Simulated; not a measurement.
The reference is BaTiO3 in the cubic perovskite structure (space group Pm-3m, No. 221; a = 4.019 Å). Axes: x, y, z lie along the cube axes.

Level of theory: PBE, PAW, 420 eV (scalar-relativistic without spin-orbit coupling).

For the base:

The volume per atom comes out as 12.99 Å³. The band gap is 1.78 eV. The pressure comes out as 0.00 GPa.

It is then changed as follows: compressive biaxial strain of 0.50 % in the plane normal to [111], as in epitaxy on a mismatched substrate; the out-of-plane cell vector and the atoms relax.

### Question
What does the calculation give for the volume per atom after the change?

### Answer
The volume per atom falls by 0.10 Å³ to 12.89 Å³.

### Question
Estimate the effect on the energy relative to the base.

### Answer
The energy increases by 0.7 meV/atom.

### Question
What happens to the band gap?

### Answer
The band gap is nearly the same (1.78 eV against 1.79 eV).

### Question
What does the calculation give for the pressure after the change?

### Answer
The pressure (mean of the normal stresses, compression positive) goes from zero to 1.23 GPa.

Whether these cells are dynamically stable was not tested. All final runs are without spin polarisation. Many cubic perovskites are stable only at high temperature; tilts and polar distortions were not tested. This is not the structure that BaTiO3 has at room temperature and ambient pressure.
